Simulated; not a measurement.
Results of PBE-D4 (PAW) for AlB2-type NbB₂.

Settings: plane-wave cutoff 500 eV, no spin polarisation, scalar-relativistic PAW data made under PBE.

Computed at the level's own relaxed cell.

### Question
Give the computed volume per atom, lattice parameter a and c axis length.

### Answer

* **volume per atom**: 9.05 Å³/atom
* **lattice parameter a**: 3.092 Å
* **c axis length**: 3.279 Å

The computed numbers hold no vibrational or temperature effects.

The result took around 30 core-seconds (rough).
